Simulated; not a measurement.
Take GaP in the zinc blende structure (space group F-43m, No. 216; a = 5.506 Å) as the base.

The other end (x = 1) is GaAs in the zinc blende structure (space group F-43m, No. 216): 23.71 Å³/atom, gap 0.16 eV.

Level of theory: PBE, PAW, cutoff 420 eV, spin-orbit coupling left out, earlier PAW set.

Before the change:

- Gap character: direct at Γ
- Electron mass: 0.10 mₑ (at Γ)
- Band gap: 1.58 eV

One thing is altered: As replaces 33.3 % of the P, ordered in a cell of 6 atoms (starting symmetry Imm2) and fully relaxed.

Starting cell:

```xyz
6
Lattice="0.0000 -2.7943 -2.7943 -5.5886 0.0000 0.0000 2.7943 5.5886 -2.7943" Properties=species:S:1:pos:R:3 pbc="T T T"
P     -1.3971    -1.3971    -1.3971
As    -1.3971     1.3971    -4.1914
P     -4.1914     1.3971    -1.3971
Ga     0.0000     0.0000     0.0000
Ga     0.0000     2.7943    -2.7943
Ga    -2.7943     0.0000    -2.7943
```

Question: Estimate the effect on the mean first-shell distances, gap character, electron mass and band gap.

Answer: The mean first-shell distances comes out as P–Ga 2.393 Å (end compound 2.384 Å), As–Ga 2.470 Å (end compound 2.488 Å); the gap character (in this cell's own zone, which can be folded) stays direct at Γ; the electron mass becomes 0.069 mₑ (at Γ) (base: 0.10 mₑ (at Γ)); the band gap shrinks by 0.54 eV to 1.04 eV.

These are small ordered cells, not random alloys; other orderings at the same x differ. Effective masses come from finite differences of ±0.01 Å⁻¹. Whether these cells are dynamically stable was not tested. The real GaP has an indirect gap at ambient pressure; PBE orders its close-lying valleys differently. The zero or small gap of GaAs can change with the level of theory. k-point labels follow each cell's own Brillouin zone.
